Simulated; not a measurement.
Starting structure for NH2 on the 1x1 (111) surface of fcc Al, one in a 2x2 cell, started at the site 'bridge Al-Al (span 2.9 Å)'.

```xyz
19
Lattice="5.7162 0.0000 0.0000 -2.8581 4.9504 0.0000 0.0000 0.0000 26.5000" Properties=species:S:1:pos:R:3 pbc="T T T"
Al     0.0000     1.6501     9.7631
Al    -1.4290     4.1253     9.7631
Al     2.8581     1.6501     9.7631
Al     1.4290     4.1253     9.7631
Al     1.4290     0.8251    12.1036
Al     0.0000     3.3002    12.1036
Al     4.2871     0.8251    12.1036
Al     2.8581     3.3002    12.1036
Al     0.0000     0.0000    14.3964
Al    -1.4290     2.4752    14.3964
Al     2.8581     0.0000    14.3964
Al     1.4290     2.4752    14.3964
Al     0.0000     1.6501    16.7369
Al    -1.4290     4.1253    16.7369
Al     2.8581     1.6501    16.7369
Al     1.4290     4.1253    16.7369
N      0.7145     0.4125    18.0569
H      1.5345     0.4125    18.6369
H     -0.1055     0.4125    18.6369
```

Method: PBE (plane waves to 420 eV, PAW).

Slab: 19 atoms, 7.0 Å thick at the start under the adsorbate (thin: gaps and levels are the slab's own); k 6x6x1, smearing 0.1 eV, dipole-corrected; 8 atoms held, the rest relaxed; no symmetry held; spin-polarised, no spin-orbit, no U, no dispersion correction. Held atoms (counted from 1): 1, 2, 3, 4, 5, 6, 7, 8.

**Question.** Which atoms move most when this structure relaxes, how far, and what energy is gained?

**Answer.** the energy falls by 0.79 eV. The run ends with a moment of 0.0 μB a cell. At the end it is bonded to 2 Al. In PBE it is, or lies within 0.03 eV of, the lowest of the starts that converged. Moves over a fifth of the largest (Å, atoms counted from 1):

```json
[
 {"atom": "H19", "Δx": "0.17", "Δy": "-0.38", "Δz": "0.38"},
 {"atom": "H18", "Δx": "-0.03", "Δy": "0.45", "Δz": "0.31"},
 {"atom": "N17", "Δx": "0.05", "Δy": "0.02", "Δz": "0.32"},
 {"atom": "Al13", "Δx": "-0.01", "Δy": "-0.02", "Δz": "0.19"},
 {"atom": "Al15", "Δx": "0.12", "Δy": "0.07", "Δz": "-0.14"},
 {"atom": "Al14", "Δx": "-0.02", "Δy": "0.00", "Δz": "0.19"},
 {"atom": "Al16", "Δx": "-0.13", "Δy": "-0.08", "Δz": "-0.08"},
 {"atom": "Al9", "Δx": "0.00", "Δy": "0.00", "Δz": "0.13"}
]
```

Path of the relaxation:

```tsv
step	E − E_final (eV)	largest force component (eV/Å)
1	0.788	0.976
2	0.282	0.573
3	0.094	0.813
4	0.020	0.749
5	0.002	0.124
6	0.001	0.053
7	0.000	0.006
```
